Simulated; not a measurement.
Step 8 of the relaxation of Mg on the Al site + 1 H in wurtzite AlN, charge 0: positions (Å) and forces (eV/Å). These are PBE, PAW (plane waves to 420 eV) values and carry that method's errors. 2×2×2 shifted k-points, no spin polarisation. The relaxation began from host sites, with small random moves. Other starts of this defect can end lower.

```
97
Lattice="9.3908 0.0000 0.0000 0.0000 10.8435 0.0000 0.0000 0.0000 10.0363" Properties=species:S:1:pos:R:3:forces:R:3 pbc="T T T"
Mg     0.1193     1.4411     5.1252    0.0299    0.2654    0.0834
Al    -0.0098     3.6343     2.3985    0.0208    0.0132   -0.0799
Al     1.6070     0.8879     2.4778   -0.0220   -0.0147    0.0295
Al     1.5709     4.5123     5.0308    0.0723    0.0469   -0.0131
N      0.0171     1.8073     1.9088    0.0077    0.0160    0.0167
N     -0.0707     3.7847     4.3239   -0.6453   -0.9204    0.4425
N      1.7649     0.7829     4.3384   -0.0119   -0.0130   -0.0085
N      1.5742     4.5267     1.8988   -0.0068   -0.0003   -0.0032
Al     0.0095     1.8005    10.0122    0.0020    0.0053   -0.0153
Al    -0.0027     3.6087     7.5466   -0.0121   -0.0142   -0.0142
Al     1.5949     0.9004     7.5679   -0.0271   -0.0095    0.0028
Al     1.5735     4.5276    10.0220    0.0085    0.0066   -0.0014
N      0.0210     1.8025     7.0893    0.0023   -0.0157   -0.0447
N     -0.0031     3.6338     9.4627    0.0056    0.0082    0.0158
N      1.5938     0.8931     9.4685    0.0110   -0.0050    0.0071
N      1.5577     4.5120     6.9263   -0.0178   -0.0053   -0.0203
Al     0.0046     7.2517     5.0045   -0.0076   -0.0083   -0.0125
Al     0.0111     9.0422     2.4941   -0.0040    0.0005    0.0100
Al     1.5676     6.3301     2.4946    0.0029   -0.0116   -0.0046
Al     1.6383     9.8888     4.9898   -0.0452    0.0285   -0.0013
N      0.0045     7.2319     1.8984    0.0023   -0.0044    0.0075
N      0.0178     9.0509     4.4117    0.0056   -0.0110    0.0183
N      1.5551     6.3085     4.4131   -0.0078   -0.0062    0.0013
N      1.5768     9.9183     1.8866    0.0113    0.0068    0.0030
Al     0.0052     7.2371    10.0199   -0.0076    0.0037   -0.0045
Al     0.0080     9.0473     7.5047    0.0024   -0.0073    0.0181
Al     1.5640     6.3269     7.5143   -0.0023    0.0190   -0.0097
Al     1.5777     9.9267    10.0244   -0.0007   -0.0007    0.0085
N      0.0029     7.2342     6.9152    0.0061    0.0109    0.0055
N      0.0064     9.0394     9.4192    0.0022   -0.0007   -0.0078
N      1.5680     6.3307     9.4246   -0.0072   -0.0118   -0.0022
N      1.5801     9.9421     6.9154    0.0095   -0.0022   -0.0013
Al     3.1684     1.7835     5.0043    0.0062   -0.0110    0.0084
Al     3.1319     3.6113     2.4957   -0.0056    0.0016   -0.0104
Al     4.7104     0.9125     2.5042    0.0001   -0.0123   -0.0009
Al     4.6863     4.5073     5.0047   -0.0022   -0.0004    0.0004
N      3.1569     1.8200     1.8899    0.0103    0.0049    0.0003
N      3.1169     3.6043     4.4147   -0.0443   -0.0018    0.0052
N      4.7320     0.9112     4.4148   -0.0024    0.0096   -0.0060
N      4.6933     4.5199     1.9015    0.0055   -0.0036    0.0099
Al     3.1514     1.8124    10.0286   -0.0021   -0.0178    0.0028
Al     3.1322     3.6092     7.5159    0.0131   -0.0163    0.0043
Al     4.7098     0.9064     7.5126   -0.0025   -0.0081    0.0115
Al     4.6965     4.5189    10.0230    0.0039    0.0027   -0.0063
N      3.1431     1.8063     6.9264   -0.0018    0.0102   -0.0118
N      3.1316     3.6191     9.4265    0.0021    0.0049   -0.0165
N      4.7071     0.9061     9.4242    0.0006    0.0067   -0.0048
N      4.6945     4.5166     6.9156    0.0045    0.0032    0.0015
Al     3.1381     7.1991     5.0050    0.0014    0.0097    0.0029
Al     3.1436     9.0295     2.4904   -0.0063    0.0065    0.0128
Al     4.6964     6.3240     2.4915    0.0021    0.0076   -0.0053
Al     4.7034     9.9478     4.9985    0.0090   -0.0055   -0.0105
N      3.1334     7.2231     1.8957   -0.0004   -0.0036    0.0066
N      3.1744     8.9812     4.4032    0.0165   -0.0199   -0.0119
N      4.6988     6.3059     4.4070   -0.0035   -0.0109    0.0026
N      4.7000     9.9483     1.8994    0.0056    0.0104   -0.0103
Al     3.1355     7.2283    10.0192    0.0064    0.0076    0.0052
Al     3.1425     9.0327     7.5114   -0.0114    0.0016   -0.0003
Al     4.6964     6.3227     7.5140    0.0009   -0.0013    0.0062
Al     4.7013     9.9468    10.0212   -0.0001   -0.0048    0.0116
N      3.1316     7.2208     6.9173   -0.0059   -0.0081    0.0035
N      3.1439     9.0311     9.4227   -0.0016   -0.0009   -0.0035
N      4.6980     6.3231     9.4248   -0.0036   -0.0046    0.0035
N      4.7014     9.9423     6.9142    0.0053    0.0054    0.0042
Al     6.2839     1.8007     5.0096    0.0054   -0.0061    0.0254
Al     6.2595     3.6207     2.4911   -0.0026   -0.0046   -0.0094
Al     7.8288     0.9002     2.4938    0.0025   -0.0098    0.0140
Al     7.7364     4.6665     5.0217    0.0648   -0.0721    0.0957
N      6.2679     1.8205     1.8981    0.0030    0.0124   -0.0038
N      6.2733     3.6302     4.4137   -0.0099   -0.0008    0.0034
N      7.7621     0.8629     4.3749   -0.0515   -0.0153   -0.0296
N      7.8054     4.5432     1.8831    0.0127   -0.0069   -0.0020
Al     6.2642     1.8120    10.0288   -0.0010   -0.0065    0.0047
Al     6.2620     3.6154     7.5121   -0.0007   -0.0008    0.0072
Al     7.8311     0.9061     7.5523    0.0160    0.0040   -0.0176
Al     7.8134     4.5351    10.0157   -0.0038    0.0063   -0.0059
N      6.2750     1.8127     6.9279    0.0123    0.0008   -0.0193
N      6.2610     3.6198     9.4223   -0.0102   -0.0053   -0.0028
N      7.8201     0.8962     9.4598   -0.0057   -0.0038    0.0166
N      7.8288     4.5366     6.9173   -0.0100    0.0143   -0.0131
Al     6.2311     7.2573     5.0058    0.0155    0.0120   -0.0086
Al     6.2624     9.0430     2.4898   -0.0013    0.0070    0.0140
Al     7.8189     6.3504     2.4786   -0.0048   -0.0095    0.0111
Al     7.8039     9.9302     4.9909    0.0361    0.0177    0.0106
N      6.2513     7.2379     1.8915   -0.0015   -0.0034   -0.0022
N      6.2502     9.0343     4.4011   -0.0327   -0.0159   -0.0040
N      7.8050     6.4066     4.3951   -0.0016   -0.0079   -0.0049
N      7.8341     9.9303     1.8977   -0.0042    0.0083    0.0001
Al     6.2556     7.2371    10.0171    0.0044    0.0049    0.0095
Al     6.2653     9.0446     7.5135   -0.0018    0.0034   -0.0039
Al     7.8276     6.3460     7.5215   -0.0079   -0.0064    0.0066
Al     7.8308     9.9345    10.0280   -0.0032   -0.0002    0.0024
N      6.2564     7.2347     6.9183    0.0059   -0.0103    0.0002
N      6.2631     9.0397     9.4248    0.0060    0.0025   -0.0014
N      7.8254     6.3405     9.4266    0.0086    0.0019    0.0000
N      7.8303     9.9461     6.9148   -0.0016   -0.0019   -0.0048
H     -0.7040     2.9700     4.5713    0.5881    0.7633   -0.5179
```

The cell's energy here lies 0.12 eV above the relaxed end, reached after 14 steps.
